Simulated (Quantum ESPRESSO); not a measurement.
One base run on Sr4GaSn3 (Pmm2, 8 atoms in the cell) and variants with one to three settings moved

```
CELL_PARAMETERS angstrom
      4.59920     0.00000     0.00000
      0.00000     4.98663     0.00000
      0.00000     0.00000    12.11826
ATOMIC_POSITIONS crystal
  Sr 0.00000 0.00000 0.36058
  Sr 0.00000 0.50000 0.86482
  Sr 0.50000 0.50000 0.13507
  Sr 0.50000 0.00000 0.63774
  Ga 0.00000 0.00000 0.07382
  Sn 0.00000 0.50000 0.57743
  Sn 0.50000 0.50000 0.42209
  Sn 0.50000 0.00000 0.92845
```

Base run A: PBEsol, PseudoDojo standard norm-conserving (PBESOL) pseudopotentials run with Quantum ESPRESSO, self-consistent single point.

Its settings: ecutwfc = 80 Ry; occupations = smearing; smearing = cold; degauss = 0.0036749 Ry; potentials = {Sr: Sr.upf, Ga: Ga.upf, Sn: Sn.upf}; K_POINTS = automatic 5 5 2 0 0 0; conv_thr = 1e-10 Ry.

The starting cell comes from a database of computed structures (which also holds hypothetical and non-ambient phases and stackings), without a prior relaxation at this level.

ΔF is the free energy per atom less that of run A. 

Run A gave: pressure (GPa) -1.87; largest force (eV/Å) 0.175; k-points 18.

Runs:
- B: nbnd: default → 52
- C: lattice scaled by 0.985; ecutwfc: 80 Ry → 48 Ry
- D: conv_thr: 1e-10 Ry → 0.00073 Ry
- E: K_POINTS: automatic 5 5 2 0 0 0 → automatic 4 3 2 1 1 1
- F: ecutrho: default → 320 Ry
- G: occupations: smearing → tetrahedra_opt; smearing: cold → default; degauss: 0.0036749 Ry → default
- H: conv_thr: 1e-10 Ry → 1e-05 Ry
- I: mixing_beta: default → 0.9

### Question
What does run G change against A?

### Answer
The free energy goes up by 7.5 meV/atom, the pressure moves little (-1.87 to -1.84 GPa) and the largest force goes from 0.175 to 0.153 eV/Å. These shifts belong to the coarse k-mesh: changing the mesh alone (run E) moves the energy by a similar amount and the force by more.

### Question
What does run D change against A?

### Answer
The free energy is nearly the same (within 1 meV/atom), the pressure moves little (-1.87 to -1.92 GPa) and the largest force goes from 0.175 to 0.389 eV/Å.

| run | ΔF (meV/atom) | pressure (GPa) | largest force (eV/Å) | k-points |
|---|---|---|---|---|
| A | 0.00 | -1.87 | 0.175 | 18 |
| B | 0.00 | -1.87 | 0.175 | 18 |
| C | 1813.8 | -58.38 | 0.105 | 18 |
| D | 0.20 | -1.92 | 0.389 | 18 |
| E | -4.5 | -1.86 | 0.095 | 4 |
| F | 0.00 | -1.87 | 0.175 | 18 |
| G | 7.5 | -1.84 | 0.153 | 18 |
| H | 0.00 | -1.88 | 0.221 | 18 |
| I | 0.00 | -1.87 | 0.175 | 18 |

Run C's large rise in energy and strongly negative pressure come from the cutoff of 48 Ry, which is too low for these potentials, and not from the compression, which by itself would raise the pressure.
